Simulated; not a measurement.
Take SnTe in the rock salt structure (space group Fm-3m, No. 225; a = 6.409 Å) as the base. Axes: x, y, z lie along the cube axes.

(Cell as relaxed with PBE.)

Levels (PAW, earlier PAW set): PBE (420 eV, no spin-orbit coupling); r2SCAN (500 eV, without spin-orbit coupling).

Each level relaxes its own structure.

| base | PBE | r2SCAN |
|---|---|---|
| volume per atom | 32.91 Å³ | 32.33 Å³ |
| lattice parameter a | 6.409 Å | 6.371 Å |
| band gap | 0.05 eV | 0.13 eV |

It is then changed as follows: tensile biaxial strain of 0.51 % in the plane normal to [001], as in epitaxy on a mismatched substrate; the out-of-plane cell vector and the atoms relax.

| quantity | PBE | r2SCAN |
|---|---|---|
| energy relative to the base (free energy F) | +0.6 meV/atom | +0.7 meV/atom |
| mean in-plane stress (compression positive) | -0.6 GPa | -0.6 GPa |
| out-of-plane strain | -0.02 % | -0.02 % |
| shortest interatomic distance | 3.204 Å | 3.185 Å |

PBE's shortest interatomic distance lies 0.019 Å above r2SCAN's (0.6 %); the two agree on the in-plane stress and out-of-plane strain. Neither level is exact; r2SCAN is the comparison here, not a measurement.

With Te present, leaving out spin-orbit coupling can change the band edges. Stability against distortions was not tested. A zero or small gap of SnTe can be the functional's error rather than a property of the material.
